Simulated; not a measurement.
Thermal properties of hcp (Mg type) Os at 300 K from quasi-harmonic approximation (plane waves, PAW), for several functionals and conditions. The first row is the reference, at zero pressure. Spin-orbit coupling is not included.

```csv
run,q mesh / k mesh,V (Å³/atom),α_a (10⁻⁶/K),α_c (10⁻⁶/K),bulk modulus B_T (GPa),γ,C_P (J/mol/K)
PBEsol,4×4×3 / 16×16×9,13.95,4.7,5.4,421,2.18,24.3
"PBEsol, coarser phonon mesh (3×3×2)",3×3×2 / 15×15×8,13.96,4.1,6.3,421,2.13,24.2
PBE,4×4×3 / 16×16×9,14.34,5.1,5.9,387,2.23,24.4
r2SCAN,4×4×3 / 16×16×9,14.08,[?],5.4,[?],2.23,24.3
"PBEsol, pressure 15 GPa",4×4×3 / 16×16×9,13.50,3.8,4.6,492,2.06,24.0
"PBEsol, pressure 30 GPa",4×4×3 / 16×16×9,13.12,3.2,4.1,559,1.96,23.8
"PBEsol, pressure 5 GPa",4×4×3 / 16×16×9,13.79,4.4,5.1,445,2.13,24.2
```

**Question.** Complete the blanks.

**Answer.** 
- r2SCAN, α_a (10⁻⁶/K): 4.9
- r2SCAN, bulk modulus B_T (GPa): 417

Going to the coarser phonon and k meshes shifts α_a and α_c by more than changing the functional does, so the small differences in expansion between functionals are not settled at these meshes. Whether this phase is the stable one at each condition was not tested. The runs of Os (PBEsol) noted for some cells that some bands missed the eigensolver's tolerance; how far this moves their values was not measured.

The PAW data sets were generated under PBE and serve the other functionals too.

The program is a quantum-chemistry and plane-wave code.
